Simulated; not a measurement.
MoS2 (2H layers), cell Mo32S64, begun in the crystal structure [in the run: mean temperature 953 K (target 940 K); density 4.85 g/cm³, volume +3 % from the start crystal's]; MD at a mean temperature of 953 K and a mean pressure of -0.4 GPa, 1.8 ps sampled (in preparation the cell's angles were held), k-points: Γ only, no spin polarisation or spin-orbit coupling.

Prepared at the same level. On the run's last frame a denser k-mesh moved the forces by 0.031 eV/Å rms, the static pressure by -0.35 GPa and the free energy by -14 meV/atom, which is about how far such values are converged. Warnings of the run: stress scf threshold loose, symmetry auto disabled.

Question: What is the computed list of vibrational (phonon) peaks (above a quarter of the tallest; of peaks within two resolution widths the taller alone); mean vibrational (phonon) frequency (PBE + D3(BJ) run with an electronic-structure code)?

Answer: 
| Property | Value |
|---|---|
| list of vibrational (phonon) peaks (above a quarter of the tallest; of peaks within two resolution widths the taller alone) | 4.9, 10.2 THz (resolution 1.1 THz) |
| mean vibrational (phonon) frequency | 8.4 THz |
